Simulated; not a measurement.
# How the cohesive energy of TiAl (Pm-3m, No. 221, 2 atoms in the cell; start mp-1061123; another space group than a measured phase of this formula) moves with the method

No measured value is used here.

```tsv
level (code)	value (eV/atom)	cell (Å³/atom)
LDA	5.51	15.25
PBEsol	5.09	15.72
r²SCAN	4.44	15.96
```

LDA, PBEsol, r²SCAN: the run has no spin polarisation, so it can have missed a magnetic state. LDA, PBEsol, r²SCAN: the relaxation could not lower the start's symmetry, so the cell can be a saddle point above a distorted one. Each level is taken at its own relaxed cell. The free Ti atom behind these values has about 4 μB under PBEsol and r²SCAN and 3.3 μB, with fractional occupations, under LDA; the real atom's ground state is a triplet (2 μB). Cutoffs differ between the levels. The program's density-functional and Hartree–Fock values are scalar-relativistic unless marked +SOC, with PAW data made under PBE.

A start named mp-… is a Materials Project structure, which need not be a measured phase.

The program is a quantum-chemistry and plane-wave code.
